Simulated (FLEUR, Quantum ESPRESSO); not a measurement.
## One structure in several programs: CsNdO2 (P6_3/mmc, 8 atoms in the cell)

Self-consistent single point.

```yaml
crystal:
  lattice:
    - [3.68182, 0.00000, 0.00000]
    - [-1.84091, 3.18855, 0.00000]
    - [0.00000, 0.00000, 13.79337]
  atoms:
    - { symbol: Cs, position: [0.66667, 0.33333, 0.25000] }
    - { symbol: Cs, position: [0.33333, 0.66667, 0.75000] }
    - { symbol: Nd, position: [0.00000, 0.00000, 0.50000], spin: 3.0 }
    - { symbol: Nd, position: [0.00000, 0.00000, 0.00000], spin: 3.0 }
    - { symbol: O, position: [0.33333, 0.66667, 0.08543] }
    - { symbol: O, position: [0.66667, 0.33333, 0.91457] }
    - { symbol: O, position: [0.66667, 0.33333, 0.58543] }
    - { symbol: O, position: [0.33333, 0.66667, 0.41457] }
```
(The spins are starting values, not results.)

All programs got the same cell, k-point mesh and kind of occupations, and the same starting moments (in Quantum ESPRESSO's words: occupations = smearing; smearing = fermi-dirac; degauss = 0.000734986 Ry; nspin = 2; K_POINTS = automatic 5 5 2 0 0 0); potentials, basis and cutoffs are each program's usual ones.

| code | model | size of the net moment (μB/atom) | cutoff |
|---|---|---|---|
| Quantum ESPRESSO | LDA (PZ), SSSP 1.1.2 efficiency (PBE) pseudopotentials | 0.75 | 55 Ry |
| FLEUR | LDA (Perdew-Zunger), all-electron FLAPW (FLEUR), scalar-relativistic valence | 0.75 | Kmax 3.9 1/bohr |

The spread over the programs that give each value: size of the net moment within 0.00 μB/atom.

The starting cell comes from a database of computed structures (which also holds hypothetical and non-ambient phases and stackings), without a prior relaxation at this level. On Quantum ESPRESSO's run: Spin-orbit coupling is off. The magnetic order is the one reached from the typed start; others were not searched systematically. With U or open f shells several self-consistent states can exist. The f electrons are in the valence without U or exact exchange, which can misplace them near the Fermi level. Spin-orbit terms, which matter for f shells, are left out. With a pressure of about -7 GPa the cell is away from its equilibrium volume at this level. Without a gap this mesh is coarse (it stands for a supercell whose shortest vector is 18 Å).

### Question
Why can the programs agree on the net moment despite different potentials and bases, and what cannot be compared?

### Answer
Both reach the ferromagnetic state with 3 μB per Nd, as expected of three unpaired 4f electrons on Nd³⁺. Such a whole-number spin moment is set by the count of electrons and hardly feels the potentials or basis, so this agreement says little about other quantities. The zero of total energies and Fermi levels follows the potentials and each program's conventions, so they are not compared here. FLEUR treats all electrons, but the usual bases taken here (sphere radii, linearisation, local orbitals, empty states) were not tested for convergence, so the values are no reference for the others. Site moments depend on each program's spheres or projections; the total moment of the cell does not.

The shared mesh is coarse (it stands for a supercell whose shortest vector is 18 Å), and convergence with it was not tested.

Left out of this page: unnamed code (with a known weakness of the program); GPAW (failed or unconverged).
